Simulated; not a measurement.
## A self-consistent single point of CuZn (P4mm, 2 atoms in the cell) with the unnamed code

Computed with PBE (plane waves, PAW; the unnamed code).

Input as run:

Unnamed-code input:
```yaml
# CuZn
crystal:
  lattice:
    - [2.941150, 0.000000, 0.000000]
    - [0.000000, 2.941150, 0.000000]
    - [0.000000, 0.000000, 2.941150]
  atoms:
    - { symbol: Zn, position: [0.500000, 0.500000, 0.517000] }
    - { symbol: Cu, position: [0.000000, 0.000000, 0.000000] }
basis:
  ecutwfc: 420.0
kpoints:
  mp_grid: { grid: [11, 11, 11] }
hamiltonian:
  xc: pbe
  pseudopotentials: { kind: paw }
scf:
  occupations: { method: gaussian, width: 0.1 }
output:
  forces: true
  eigenvalues: true
  stress: true
```

The program printed (abridged):

```
WARN dft: RAYON_NUM_THREADS=1 ignored (pool sized by the plan → 1); use --threads N
Pseudopotentials: kind: paw
Pseudopotential: Zn, paw, valence charge 12
Pseudopotential: Cu, paw, valence charge 19
Crystal: 2 atoms, lattice volume = 25.442 Å³
Basis set: ecut = 420 eV, 485 PW (Γ), exchange–correlation on 40×40×40 points (8 copies of the dense FFT grid, shifted against one another)
Bands: 20, of which v1, the nominal top of the filled ones, is band 16 counted from 1 (15 counted from 0)
Symmetry: 8 space group operations
Space group: P4mm (ITA 99), of the structure as read, at distance tolerance 2.9e-5 Å
k-points: 126 of 1331 (time reversal used)
Initial density: superposition of atomic densities (neutral atoms: chi_scale 0, normalization atom), corrected by the library's trained network
Initial wavefunctions: pseudopotential atomic-orbital guess
Eigensolver: davidson
Functional: x = pbe(κ = 0.804, μ = 0.2195149727645171), c = pbe(β = 0.06672455060314922)
SCF iter   1: F=—  HF=-9944.379395 eV  |F-HF|=—  |Δ(HF+E_count)|=         —  Δρ=2.05e-3  dr2=5.85e-4  ethr=1.77e-3  ⟨swp⟩=5.2  Hψ=10737  notcnv=0
all-band conjugate gradients solve this SCF's bands
preconditioner: auto → none
SCF iter   2: F=—  HF=-9944.379979 eV  |F-HF|=—  |Δ(HF+E_count)|=   5.84e-4  Δρ=4.89e-4  dr2=2.07e-5  ethr=1.89e-6  ⟨swp⟩=2.3  Hψ=5579  notcnv=0
SCF iter   3: F=—  HF=-9944.379979 eV  |F-HF|=—  |Δ(HF+E_count)|=   5.90e-7  Δρ=3.33e-4  dr2=9.97e-6  ethr=6.66e-8  ⟨swp⟩=2.0  Hψ=4000  notcnv=0
SCF iter   4: F=—  HF=-9944.379987 eV  |F-HF|=—  |Δ(HF+E_count)|=   7.15e-6  Δρ=6.08e-5  dr2=5.07e-7  ethr=3.22e-8  ⟨swp⟩=2.0  Hψ=3550  notcnv=0
iter 5 did not close the SCF: its close was put off for the readings that it lacked (scf_convergence_deferred on its scf_iter line)
SCF iter   5: F=-9944.379986 eV  HF=-9944.379986 eV  |F-HF|=2.23e-8  |Δ(HF+E_count)|=   2.62e-7  Δρ=9.07e-6  dr2=2.72e-8  ethr=1.64e-9  ⟨swp⟩=2.1  Hψ=3499  notcnv=0
SCF iter   6: F=-9944.379986 eV  HF=-9944.379986 eV  |F-HF|=4.58e-9  |Δ(HF+E_count)|=   6.05e-9  Δρ=5.30e-6  dr2=7.98e-9  ethr=8.77e-11  ⟨swp⟩=4.0  Hψ=9861  notcnv=0
SCF 1 converged in 6 iterations: F = -9944.379986 eV  dr2 = 7.98e-9
SCF converged after 6 iterations
Free energy (F): -9944.379986 eV
Harris-Foulkes:  -9944.379986 eV  (|F-HF|=4.58e-9)
Internal energy: -9944.377392 eV  (E = F + TS)
E sigma→0 (E₀):  -9944.378689 eV
Entropy (-TS):   -0.002594 eV (-1.297 meV/atom)
Fermi energy:    14.501981 eV
--- Per-component energies (eV) ---
  E_band       = -315.958410
  E_kinetic    = 431.757267
  E_local      = -5783.016930  (includes V_loc(G=0)·N_el)
  E_nonlocal   = 1001.044842
  E_hartree    = 2523.993570
  E_xc         = -227.855672
  E_vxc        = -169.014165  (∫ρ·V_xc dr)
  E_paw        = -3488.272136  (= ΣΔE_a)
  E_vpaw       = -844.712857  (= ΣTr[D̂ρ^β])
  E_aug_tail   = -0.000045  (compensation charges beyond the density's cutoff)
  E_ewald      = -4402.028289
  E_smearing   = -0.002594  (= −TS)
  E_closure    = 0.000000  (closes the sum)
  Σ components = -9944.379986   (vs F -9944.379986, Δ=0.00e0)
--- Forces (eV/Å), atoms counted from 1 ---
  atom   1  Zn     0.00000000     0.00000000    -0.24688398
  atom   2  Cu    -0.00000000     0.00000000     0.24686729
  max |Σ_I F_I| component: 1.67e-5 eV/Å
--- Stress (GPa, compression-positive) ---
        2.846186       0.000000       0.000000
        0.000000       2.846186       0.000000
        0.000000       0.000000       2.711455
  P = ⅓ Tr σ = 2.8013 GPa (28.013 kbar)
  The stress holds the Pulay correction. Without it, at fixed plane waves, as pw.x and ABINIT print it: P = 2.6548 GPa
--- Band table (eV; the first three rows and the last of 126) ---
  k-point 0: bands = ["-98.4240", "-55.7932", "-55.7932", "-55.7924", "4.1874", "6.7452", "6.7475", "7.4505", "7.4525", "7.4525", "11.0117", "11.0152", "11.8723", "11.8723", "11.8732", "20.7829", "20.7829", "20.7973", "25.8326", "25.8426"]
  k-point 1: bands = ["-98.4239", "-55.7932", "-55.7931", "-55.7931", "4.3374", "6.7628", "6.7798", "7.4392", "7.4392", "7.4573", "11.0059", "11.0253", "11.8214", "11.8214", "11.8671", "19.4794", "21.0118", "21.0118", "25.9208", "26.4055"]
  k-point 2: bands = ["-98.4238", "-55.7954", "-55.7930", "-55.7930", "4.7787", "6.8106", "6.8729", "7.4038", "7.4038", "7.4753", "10.9805", "11.0467", "11.6912", "11.6912", "11.8507", "17.2020", "21.6738", "21.6738", "26.1573", "26.7149"]
  k-point 125: bands = ["-98.4224", "-55.8014", "-55.8014", "-55.8006", "6.8567", "6.8761", "6.8768", "7.7288", "7.7288", "10.2299", "10.3309", "10.3324", "12.1004", "12.1012", "16.8793", "18.2318", "18.2411", "18.5268", "19.9823", "20.0007"]
```

The run converged in 6 iterations.

The starting cell has typed, rounded lattice constants, without a prior relaxation at this level. Its lattice was rescaled by up to half a per cent. One atom was moved a little off its site on purpose. Spin polarisation is off. The unnamed code's pressure includes its estimate of the finite-basis (Pulay) stress.
